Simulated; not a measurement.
Start from CaTiO3 in the cubic perovskite structure (space group Pm-3m, No. 221; a = 3.8522 Å; a model cell).

Level of theory: r2SCAN (PAW; 500 eV plane waves; no spin-orbit coupling).

Before the change:

The smallest direct gap is 2.80 eV and the pressure is 0.00 GPa.

Modification: the cell is scaled by 1.0142 in all directions; the atoms relax in the strained cell.

Task: What does the calculation give for the mean gap deformation potential ΔEg/Δln V after the change?

Result: The mean gap deformation potential ΔEg/Δln V is -2.2 eV.

Task: How does this affect the energy relative to the base?

Result: The energy rises by 12 meV/atom.

Task: What does the calculation give for the smallest direct gap after the change?

Result: The smallest direct gap decreases by 0.072 eV to 2.72 eV.

Task: Estimate the effect on the pressure.

Result: The pressure goes from zero to -7.52 GPa.

Stability against distortions was not tested. All final runs are without spin polarisation. Many cubic perovskites are stable only at high temperature; tilts and polar distortions were not tested.
